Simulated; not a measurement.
The structure below was relaxed with PBEsol-D3(BJ), no spin-orbit coupling.

```
W2N
1.0
    2.78392     0.00000     0.00000
   -1.39196     2.41094     0.00000
    0.00000     0.00000     5.26188
N W
1 2
Cartesian
  0.00000   0.00000   0.00000
  0.00000   1.60730   1.41815
  1.39196   0.80365   3.84373
```

Find the space group and the Wyckoff positions.

Space group P-3m1 (No. 164); a = 2.7839 Å, b = 2.7839 Å, c = 5.2619 Å, α = 90.00°, β = 90.00°, γ = 120.00°

| atom | site | symmetry | x | y | z |
|---|---|---|---|---|---|
| N | 1a | -3m. | 0.0000 | 0.0000 | 0.0000 |
| W | 2d | 3m. | 0.3333 | 0.6667 | 0.2695 |

Describe the coordination.

The crystal has 3 atoms in its conventional cell. Lattice parameters: a = b = 2.784 Å, c = 5.262 Å, α = β = 90.00°, γ = 120.00°. N is coordinated by 6 W at 2.143 Å (octahedral). W is coordinated by 3 N at 2.143 Å (trigonal pyramidal). (Neighbours: up to the widest gap in distance over summed covalent radii, below 1.35, at either atom; cation-cation and far metal-metal contacts left out.)

Whether these cells are dynamically stable was not tested. All final runs are without spin polarisation. An odd electron count without spin: W2N. The cell was made from Ta2N by this change: Ta → W; the result is a hypothetical phase, not in the database extracts checked. W2N changed shape or symmetry markedly on relaxing and may have left the parent's structure type.
